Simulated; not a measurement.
Step 15 of a relaxation of a melt-quenched model of amorphous Hf₁₈O₃₈Si. It is a model cell: composition and starting density were chosen by hand, and all elements were melted together.

```
CELL_PARAMETERS angstrom
      9.36036    -0.00333    -0.05539
     -0.00333     8.99420    -0.09240
     -0.05539    -0.09240     8.84183
ATOMIC_POSITIONS crystal
  Hf 0.53244 0.40347 0.93749
  Hf 0.08214 0.02876 0.08546
  Hf 0.98999 0.73048 0.31542
  Hf 0.32794 0.72062 0.22019
  Hf 0.26279 0.36957 0.25932
  Hf 0.73188 0.01914 0.84288
  Hf 0.64832 0.73985 0.04694
  Hf 0.43386 0.04573 0.06071
  Hf 0.17249 0.22973 0.73353
  Hf 0.65266 0.89541 0.42349
  Hf 0.77117 0.66267 0.68137
  Hf 0.18428 0.03326 0.42852
  Hf 0.63998 0.50829 0.35030
  Hf 0.16911 0.62321 0.58006
  Hf 0.34225 0.85954 0.78192
  Hf 0.49785 0.18722 0.59291
  Hf 0.90026 0.31881 0.06261
  Hf 0.83095 0.25106 0.48672
  O  0.01193 0.95622 0.29756
  O  0.96646 0.52870 0.00260
  O  0.41275 0.26973 0.10250
  O  0.41649 0.79243 0.99510
  O  0.75691 0.07416 0.37032
  O  0.29966 0.23572 0.43928
  O  0.58603 0.32108 0.44532
  O  0.89408 0.07525 0.99675
  O  0.61830 0.58558 0.83984
  O  0.28996 0.99562 0.21915
  O  0.47513 0.99387 0.48766
  O  0.25498 0.53837 0.05749
  O  0.81259 0.46428 0.57670
  O  0.82041 0.37534 0.27329
  O  0.14191 0.70369 0.81767
  O  0.70693 0.17949 0.66916
  O  0.52262 0.80343 0.25187
  O  0.14481 0.42748 0.65451
  O  0.50566 0.01636 0.81029
  O  0.10796 0.77133 0.10210
  O  0.08262 0.23242 0.19791
  O  0.23837 0.01215 0.64890
  O  0.59305 0.52861 0.12133
  O  0.96681 0.71828 0.54255
  O  0.63224 0.67264 0.50621
  O  0.79803 0.79678 0.89337
  O  0.12077 0.53781 0.33830
  O  0.40409 0.53333 0.32860
  O  0.39677 0.29717 0.77144
  O  0.24354 0.02609 0.93261
  O  0.63756 0.97540 0.05494
  O  0.74190 0.89168 0.64023
  O  0.36175 0.69521 0.64187
  O  0.70448 0.28215 0.95513
  O  0.78504 0.72197 0.24609
  O  0.06487 0.26106 0.91189
  O  0.02608 0.16526 0.55107
  O  0.21263 0.79597 0.40517
  Si 0.11356 0.62390 0.97940
```

Calculation: PBE, scalar-relativistic without spin-orbit coupling (plane waves to 420 eV, PAW). Sampling: the zone centre alone; Fermi-Dirac width 0.02 eV; no spin polarisation.

Question: What forces act on the atoms?

Answer: 
```tsv
atom	Fx	Fy	Fz
Hf1	-0.02	-0.09	-0.05
Hf2	-0.02	-0.14	0.05
Hf3	-0.02	0.01	-0.09
Hf4	0.06	0.03	-0.03
Hf5	0.00	0.09	0.08
Hf6	-0.07	-0.07	-0.02
Hf7	-0.01	0.10	-0.05
Hf8	0.09	-0.02	-0.06
Hf9	0.00	0.22	-0.02
Hf10	-0.06	0.05	0.07
Hf11	-0.05	0.04	0.03
Hf12	0.04	0.06	-0.06
Hf13	-0.05	-0.05	0.00
Hf14	0.02	-0.28	0.19
Hf15	-0.02	0.03	0.11
Hf16	0.02	0.03	-0.01
Hf17	-0.07	0.09	-0.19
Hf18	-0.06	-0.01	-0.02
O19	0.01	0.00	0.02
O20	-0.01	-0.04	0.05
O21	0.00	0.05	0.01
O22	-0.02	-0.02	0.06
O23	-0.01	-0.03	0.02
O24	-0.02	0.05	-0.06
O25	0.04	0.04	0.03
O26	0.02	0.01	-0.02
O27	-0.01	-0.02	-0.01
O28	0.00	-0.02	0.02
O29	-0.02	-0.02	-0.04
O30	-0.02	0.00	0.02
O31	0.03	0.02	0.01
O32	-0.04	0.01	0.07
O33	0.05	0.07	-0.08
O34	0.02	0.02	0.01
O35	-0.02	-0.04	-0.01
O36	0.07	0.07	-0.05
O37	-0.01	-0.02	0.00
O38	-0.01	0.01	0.02
O39	0.24	-0.04	0.14
O40	-0.02	-0.01	0.01
O41	-0.02	0.02	-0.02
O42	-0.01	-0.02	0.00
O43	0.06	-0.02	0.01
O44	0.00	-0.01	0.00
O45	0.01	-0.01	-0.01
O46	-0.04	-0.05	-0.06
O47	0.02	0.02	0.01
O48	-0.02	0.00	-0.02
O49	0.00	0.03	0.00
O50	0.01	-0.03	0.00
O51	0.03	-0.03	-0.03
O52	-0.05	0.06	0.01
O53	0.04	-0.03	-0.02
O54	-0.10	0.10	-0.05
O55	0.01	-0.02	0.00
O56	0.00	-0.07	0.00
Si57	-0.02	-0.12	0.03
```
(forces in eV/Å)
